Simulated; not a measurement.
**Foreign atoms on the W site of W (bcc): PBE energies against size misfit**

Each row is the PBE formation energy in eV of one foreign atom X on a W site (X_W), against the perfect crystal and the reservoirs in brackets. Δr is the covalent radius of X less that of W (Cordero and co-workers, 2008), a crude measure of size in ionic or metallic hosts. An elastic picture makes the cost grow as Δr²; charge, bonding and the reservoirs' own cohesion aren't in it, and the scatter shows how much they weigh.

Plane-wave PAW calculations with the program, its PAW set soft_1, cutoff 420 eV. The structures are at rest with PBE, within the held lattices. Neutral cells; Fermi-Dirac smearing of at most 0.10 eV in the solids, energies taken to zero width. A dispersion term (D3(BJ), or D4 for r2SCAN) was computed beside these levels and is taken off wherever the name lacks it. Space groups of crystals are read within 0.01 Å. No zero-point or thermal terms. The runs are scalar-relativistic, without spin-orbit coupling. Values are for these cell sizes. Mesh and cell size may move defect energies by 0.1 eV or more.
- A cell is symmetric and got no random move, so less symmetric positions weren't tried (all rows).
- A relaxation starts from a structure prepared with the learned potential CHGNet (all rows).
- A relaxation runs on a coarser mesh than the energies (all rows).

```tsv
system	Δr (Å)	Δr² (Å²)	PBE
1. Zr_W (64 sites; Zr (hcp))	0.13	0.017	0.05
2. Cu_W (64 sites; Cu (fcc))	-0.30	0.090	1.41
3. Zn_W (64 sites; Zn (hcp))	-0.40	0.160	1.08
4. Al_W (64 sites; Al (fcc))	-0.41	0.168	0.01
5. Re_W (64 sites; Re (hcp))	-0.11	0.012	0.18
6. Sn_W (64 sites; Sn (white tin))	-0.23	0.053	(withheld)
```

Problem. Fit a straight line of the PBE energy against Δr² to the complete rows and predict the withheld entry.

Solution. With x = Δr² and y = the PBE energy, the five complete rows give Σx = 0.447, Σy = 2.73, Σx² = 0.062357, Σxy = 0.30439. The slope is b = (nΣxy − ΣxΣy)/(nΣx² − (Σx)²) = 2.694 and the intercept a = (Σy − bΣx)/n = 0.305 eV. The fitted rows themselves scatter about the line by 0.55 eV (root mean square; median size 0.34), most for row 2 (0.86). For row 6, x = 0.053 gives y = 0.305 + (2.694) × (0.053) = 0.45 eV. The run itself gives 1.74 eV, so the line misses by 1.29 eV. Over all rows the energies spread by 0.69 eV about their mean and by 0.73 eV about the line, so about 0 % of their variance goes with the size misfit; so few rows show no cause.
